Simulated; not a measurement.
# Hypothetical P6_3/mmc HgI2, element substitutions

Consider HgI₂ in the 2H-MoS2 type structure (space group P6_3/mmc, No. 194; a = 4.1662 Å, c = 14.1827 Å; a hypothetical phase, not in the database extracts checked).

Each row replaces one element on all its sites; cell and atoms are relaxed.

Levels (PAW, earlier PAW set): PBE-D3(BJ) (420 eV, no spin-orbit coupling); PBEsol-D3(BJ) (420 eV, without spin-orbit coupling).

The base cell above is that of PBE-D3(BJ); each level relaxes its own structures.

```tsv
case	band gap, PBE-D3(BJ)	band gap, PBEsol-D3(BJ)
I → F	0.71 eV	0.47 eV
I → Br	1.08 eV	0.92 eV
I → Pb	zero	zero
```

The two levels differ by at most about 0.24 eV. They put the cases in the same order.

With Hg and I present, leaving out spin-orbit coupling can change the band edges. Stability against distortions was not tested. As relaxed here, HgF2, HgBr2 and HgPb2 are hypothetical phases, not in the database extracts checked. The final runs are not spin-polarised. HgF2 and HgPb2 changed shape or symmetry markedly on relaxing and may have left the parent's structure type. The zero or small gap of HgI2 can change with the level of theory.
